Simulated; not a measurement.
KI, response to strain

The parent structure is KI in the rock salt structure (space group Fm-3m, No. 225; a = 7.006 Å). Axes: x, y, z lie along the cube axes.

Strains are applied to the cell and any free atomic positions relax.

Computed with plane-wave PAW DFT at the PBEsol level (unnamed code 420 eV), without spin-orbit coupling.

Notes on the quantities. energy relative to the base: free energy F.

| case | band gap | energy relative to the base | volume per atom |
|---|---|---|---|
| base | 3.87 eV | 0 meV/atom | 42.98 Å³ |
| tensor shear ε_xy = +0.86 % | 3.85 eV | +0.1 meV/atom | 42.97 Å³ |
| tensor shear ε_xy = +2.00 % | 3.81 eV | +0.7 meV/atom | 42.96 Å³ |
| tensor shear ε_xy = +0.57 % | 3.86 eV | +0.1 meV/atom | 42.98 Å³ |
| tensor shear ε_xy = +1.43 % | 3.83 eV | +0.4 meV/atom | 42.97 Å³ |
| tensor shear ε_xy = +0.29 % | 3.87 eV | 0.0 meV/atom | 42.98 Å³ |
| tensor shear ε_xy = +1.71 % | 3.82 eV | +0.5 meV/atom | 42.97 Å³ |
| tensor shear ε_xy = +1.14 % | 3.84 eV | +0.2 meV/atom | 42.97 Å³ |

Spin-orbit coupling, missing from the scalar runs, can matter with I. Stability against distortions was not tested.
